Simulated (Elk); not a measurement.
```
Nb
1.0
   -1.65825     1.65825     1.65825
    1.65825    -1.65825     1.65825
    1.65825     1.65825    -1.65825
Nb
1
Direct
  0.00000   0.00000   0.00000
```

Method: PBE, all-electron FP-LAPW, Elk's shipped species files, APW+lo basis with extra local orbitals (Elk).

The set-up and first iterations of an Elk log for Nb (Im-3m, 1 atom in the cell):

```
│ Elk code version 10.2.4 │

All units are atomic (Hartree, Bohr, etc.)

│ Ground-state run starting from atomic densities │

Lattice vectors :
  -3.133638346       3.133638346       3.133638346
   3.133638346      -3.133638346       3.133638346
   3.133638346       3.133638346      -3.133638346

Unit cell volume      :    123.0854196
Brillouin zone volume :    2.015268862

Muffin-tin inner radius fraction :   0.1000000000E-01

Nuclei treated as point charges

Species :    1 (Nb)
 parameters loaded from : Nb.in
 name : niobium
 nuclear charge    :   -41.00000000
 electronic charge :    41.00000000
 atomic mass :    169357.9703
 muffin-tin radius :    2.600000000
 number of radial points in muffin-tin :    597
 atomic positions (lattice), magnetic fields (Cartesian) :
   1 :   0.00000000  0.00000000  0.00000000    0.00000000  0.00000000  0.00000000

Total number of atoms per unit cell :    1

Spin treatment :
 spin-unpolarised

   [... lines left out ...]
Maximum |G+k| for APW functions       :    3.076923077
Maximum (1/2)|G+k|²                   :    4.733727811
Maximum |G| for potential and density :    16.00000000
 potential will be trimmed for |G| > 2 gkmax
Constant for pseudocharge density :   10
Radial integration step length :    4

G-vector grid sizes :     28    28    28
Number of G-vectors :     8583

Maximum angular momentum used for
 APW functions                      :    8
 outer part of muffin-tin           :    6
 inner part of muffin-tin           :    2

Total nuclear charge    :   -41.00000000
Total core charge       :    28.00000000
Total valence charge    :    13.00000000
Total excess charge     :    0.000000000
Total electronic charge :    41.00000000

Effective Wigner radius, rₛ :   0.8949072946

Number of empty states         :    4
Total number of valence states :   11
Total number of core states    :   28

Conduction state local-orbitals added automatically
Total number of local-orbitals :   83

Exchange-correlation functional :     20     0     0
 Perdew-Burke-Ernzerhof, Phys. Rev. Lett. 77, 3865 (1996)
 gradient requirement :    1
 generalised gradient approximation (GGA)

Smearing type :    3
 Fermi-Dirac
Smearing width :   0.3674930000E-02
Effective electronic temperature (K) :    1160.451112

Mixing type :    3
 Broyden mixing, J. Phys. A: Math. Gen. 17, L317 (1984)

Kohn-Sham potential initialised from atomic data
│ Self-consistent loop started │
│ Loop number : 1 │
 total energy                :     -3820.12006874
│ Loop number : 2 │
 total energy                :     -3820.19893694
RMS change in Kohn-Sham potential (target) :   0.1258453718     (  0.3700000000E-15)
Absolute change in total energy (target)   :   0.7886819500E-01 (  0.3700000000E-13)
│ Loop number : 3 │
 total energy                :     -3820.25858239
RMS change in Kohn-Sham potential (target) :   0.1231597834     (  0.3700000000E-15)
Absolute change in total energy (target)   :   0.7936250601E-01 (  0.3700000000E-13)
│ Loop number : 4 │
 total energy                :     -3820.32043824
RMS change in Kohn-Sham potential (target) :   0.1046640507     (  0.3700000000E-15)
Absolute change in total energy (target)   :   0.8169646681E-01 (  0.3700000000E-13)
│ Loop number : 5 │
 total energy                :     -3820.48423914
RMS change in Kohn-Sham potential (target) :   0.4770001821E-01 (  0.3700000000E-15)
Absolute change in total energy (target)   :   0.1842250205     (  0.3700000000E-13)
│ Loop number : 6 │
 total energy                :     -3820.55860378
RMS change in Kohn-Sham potential (target) :   0.1512245835E-01 (  0.3700000000E-15)
Absolute change in total energy (target)   :   0.1204208975     (  0.3700000000E-13)
│ Loop number : 7 │
 total energy                :     -3820.57573689
RMS change in Kohn-Sham potential (target) :   0.4233433508E-03 (  0.3700000000E-15)
   [... lines left out ...]
```

How does the run end?

The run ended unconverged after 100 iterations. The targets for the potential and energy lie below the rounding noise of the calculation, so more iterations wouldn't meet them. The total energy itself hardly moves in the last loops. The log goes on:

```
 total energy                :     -3820.54765115
RMS change in Kohn-Sham potential (target) :   0.1615616661E-08 (  0.3700000000E-15)
   [... lines left out ...]
RMS change in Kohn-Sham potential (target) :   0.1626830008E-08 (  0.3700000000E-15)
Absolute change in total energy (target)   :   0.1346643330E-07 (  0.3700000000E-13)
│ Loop number : 98 │
 total energy                :     -3820.54765115
RMS change in Kohn-Sham potential (target) :   0.1668939048E-08 (  0.3700000000E-15)
Absolute change in total energy (target)   :   0.6584741641E-08 (  0.3700000000E-13)
│ Loop number : 99 │
 total energy                :     -3820.54765110
RMS change in Kohn-Sham potential (target) :   0.2049718642E-08 (  0.3700000000E-15)
Absolute change in total energy (target)   :   0.4757976058E-07 (  0.3700000000E-13)
│ Loop number : 100 │
Reached self-consistent loops maximum

Energies :
 Fermi                       :     0.400500145004
 total energy                :     -3820.54765112

Density of states at Fermi energy :    34.35046457
 (states/Hartree/unit cell)

Estimated indirect band gap :   0.3786320075E-02
 from k-point      3 to k-point      2
Estimated direct band gap   :   0.4848860776E-01
 at k-point     18

Charges :
 core                        :    28.00000000
 valence                     :    13.00000000
 interstitial                :    1.669925553
 muffin-tins (core leakage)
  species :    1 (Nb)
   atom    1                 :    39.33007445     (  0.9349899308E-06)
 total in muffin-tins        :    39.33007445
 total calculated charge     :    41.00383444
 total charge                :    41.00000000
 error                       :   0.3834438755E-02

│ Self-consistent loop stopped │
```

The starting cell has typed, rounded lattice constants, without a prior relaxation at this level. Its lattice was rescaled by up to half a per cent. Values depend on the basis (sphere radii, cutoffs, local orbitals), which need not be converged. Nb is a metal: the indirect band gap estimated in the log is an artefact of the finite k-mesh.

The run was DFT, PBE, all-electron FP-LAPW, Elk's shipped species files, APW+lo basis with extra local orbitals. Main settings of its input:

| setting | value |
|---|---|
| xctype | 20 |
| rgkmax | 8 |
| swidth | 0.00367493 Ha |
| ngridk | 8 8 8 |
| gmaxvr | 16 1/bohr |
| nxlo | 2 |
| lorbcnd | true |
| lmaxi | 2 |
| epspot | 3.7e-16 Ha |
| epsengy | 3.7e-14 Ha |
| maxscl | 100 |
